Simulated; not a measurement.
Partial pair distribution functions of a relaxed model of amorphous As30Te45, broadened by 0.06 Å; density 6.41 g/cm³. Calculation: PBE-D3(BJ), scalar-relativistic without spin-orbit coupling, PAW (unnamed code default set, large-core Te) (plane waves to 420 eV).

The cell was made by melting and quenching with the CHGNet potential and then relaxed with DFT. The hot cell started wider than the set density and was brought back towards it in steps. It is the lowest in DFT energy of 4 quenches. It is a model cell: composition and starting density were chosen by hand, and all elements were melted together. The geometry includes D3(BJ) dispersion. Its density started from a set value of 5.30 and ended at 6.41 g/cm³. That is denser than the real glass, and the cell has no band gap on the 2×2×2 mesh, whereas the glass is a semiconductor, so these curves describe a collapsed, metallic model. Cooling (nominally 66 K/ps over its main leg) ran many orders faster than in experiment, which tends to leave more defects and strain. Values belong to this one cell and scatter from quench to quench. The volume was free in the relaxation, at fixed shape. Stress components on the final sampling reach 1.3 GPa. On a 2×2×2 Γ-centred mesh force components of up to 0.59 eV/Å stay, since the relaxation ran on the zone centre alone.

```tsv
r (Å)	g Te-Te	g As-Te	g As-As
2.25	0.00	0.00	0.00
2.35	0.00	0.00	0.26
2.45	0.00	0.03	3.22
2.55	0.00	0.56	5.82
2.65	0.02	2.52	2.51
2.75	0.32	2.74	0.98
2.85	0.96	1.87	0.83
2.95	1.31	1.16	1.13
3.05	1.23	1.01	0.96
3.15	1.81	1.36	0.37
3.25	2.15	1.14	0.06
3.35	1.81	0.93	0.20
3.45	1.42	1.07	1.15
3.55	1.21	1.36	1.82
3.65	1.61	1.23	1.26
3.75	1.38	1.19	1.25
3.85	1.06	1.14	0.86
3.95	1.29	1.29	0.48
4.05	1.60	1.31	0.71
4.15	1.47	1.16	0.76
4.25	1.32	1.17	0.49
4.35	1.23	0.88	0.52
4.45	0.74	0.89	0.75
4.55	0.71	0.86	0.90
4.65	0.84	1.15	0.82
4.75	0.78	1.08	0.77
4.85	0.72	0.74	0.69
4.95	0.90	0.72	0.63
5.05	0.61	0.99	0.69
5.15	0.44	0.69	0.99
5.25	0.48	0.66	1.04
5.35	0.73	0.86	0.71
5.45	0.61	0.90	0.88
5.55	0.61	1.15	0.82
5.65	0.87	1.17	1.12
5.75	1.13	1.05	1.31
5.85	1.11	1.00	0.97
5.95	1.08	1.32	0.95
```

Within 3.31 Å each Te has 2.09 Te neighbours on average. This cutoff runs through the Te-Te peak near 3.25 Å, so the count depends strongly on it and isn't a number of Te-Te bonds.
